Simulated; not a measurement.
Start from an 8-atom supercell of CdTe in the zinc blende structure (space group F-43m, No. 216) at its relaxed geometry.

```yaml
crystal:
  lattice:
    - [-6.55762, 0.00000, 0.00000]
    - [0.00000, 0.00000, 6.55762]
    - [0.00000, 6.55762, 0.00000]
  atoms:
    - { symbol: Te, position: [0.25000, 0.75000, 0.75000] }
    - { symbol: Te, position: [0.75000, 0.75000, 0.25000] }
    - { symbol: Te, position: [0.75000, 0.25000, 0.75000] }
    - { symbol: Te, position: [0.25000, 0.25000, 0.25000] }
    - { symbol: Cd, position: [0.00000, 0.00000, 0.00000] }
    - { symbol: Cd, position: [0.50000, 0.00000, 0.50000] }
    - { symbol: Cd, position: [0.50000, 0.50000, 0.00000] }
    - { symbol: Cd, position: [0.00000, 0.50000, 0.50000] }
```

Calculations: unnamed code, r2SCAN, PAW, cutoff 500 eV, without spin-orbit coupling.

One neutral defect a cell, atoms relaxed at fixed cell.

One change was made to it. Results:

```tsv
quantity	base	after
largest displacement of a host atom from its site in the perfect cell	–	0.39 Å
pressure	0.0 GPa	1.1 GPa
```

Task: Name the change that was made.
(A) Si on a Te site
(B) Te on a Cd site (antisite)
(C) Cd interstitial (started 2.84 Å from the nearest host atom)
(D) S on a Te site

Result: B, Te on a Cd site (antisite). For comparison, the largest displacement of a host atom from its site in the perfect cell in the other runs: Si on a Te site gives 0.16 Å; Cd interstitial (started 2.84 Å from the nearest host atom) gives 0.12 Å; S on a Te site gives 0.17 Å.

The cell is small, so the values are those of an ordered compound at a high defect concentration; dilute-limit values will differ. A case with no gap was solved on a k-mesh chosen for an insulator, which is coarse for it. Starting moments died away, wholly or in part, for Te on a Cd site (antisite), Cd interstitial (started 2.84 Å from the nearest host atom) and S on a Te site. For S, which has as many valence electrons as Te, a closed shell without moments is expected.
